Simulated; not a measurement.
Subject: the energy of one form of Zr over another. The value is E(A) − E(B), in meV per atom.

A: Zr (P6/mmm), 3 atoms in the cell; this is the omega phase, which zirconium takes under pressure, k-point mesh 20×18×18 on the run's own vectors.
```
Zr
1.0
    0.00000     0.00000     3.14530
    5.04690     0.00000     0.00000
   -2.52345     4.37074     0.00000
Zr
3
Direct
  0.00000   0.00000   0.00000
  0.50000   0.33333   0.66667
  0.50000   0.66667   0.33333
```

B: Zr (hcp, P6₃/mmc), 2 atoms in the cell, k-point mesh 24×24×12 on the run's own vectors.
```
CELL_PARAMETERS angstrom
      3.23061     0.00000     0.00000
     -1.61530     2.79779     0.00000
      0.00000     0.00000     5.17782
ATOMIC_POSITIONS crystal
  Zr 0.33333 0.66667 0.25000
  Zr 0.66667 0.33333 0.75000
```

All numbers come from an electronic-structure code, plane waves with PAW, the program's default PAW set, cutoff 420 eV, 500 eV for r2SCAN. The structures are at rest with PBE; other levels are single points on them. Neutral cells; Fermi-Dirac smearing of at most 0.10 eV in the solids, energies taken to zero width. The lattices are those relaxed with PBE, so at other levels the solids can be strained, which adds to the spread. A dispersion term (D3(BJ), or D4 for r2SCAN) was computed beside these levels and is taken off wherever the name lacks it. Nuclei at rest; no vibrational terms.

Task: What is the computed value (r2SCAN)?

Result: -14 meV/atom for A less B, so Zr (P6/mmm) (A) lies lower.

Task: How does the value move with the functional?

Result: 
```csv
Functional,value (meV/atom),less r2SCAN
PBE,-1,13
```

The levels span 13 meV/atom, from r2SCAN (-14) to PBE (-1).
